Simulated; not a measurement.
# IrO2: element substitutions

Consider IrO₂ in the rutile structure (space group P4_2/mnm, No. 136; a = 4.472 Å, c = 3.154 Å).

Each row replaces one element on all its sites; cell and atoms are relaxed.

Calculations: PBEsol (plane waves to 420 eV, PAW, scalar-relativistic without spin-orbit coupling).

| change | lattice parameter a | c/a ratio |
|---|---|---|
| base | 4.472 Å | 0.705 |
| O → Cl | 5.525 Å | 0.676 |
| O → Se | 5.598 Å | 0.697 |
| Ir → Os | 4.455 Å | 0.714 |

Whether these cells are dynamically stable was not tested. As relaxed here, IrSe2 is a hypothetical phase, not in the database extracts checked. For IrCl2 in this form, whether it has been made was not checked. No Hubbard U is applied, and correlation can decide whether such a compound is a metal. The final runs are not spin-polarised. IrCl2 and IrSe2 have a high density of states at the Fermi level and may be magnetic at this level.

The program is a quantum-chemistry and plane-wave code.
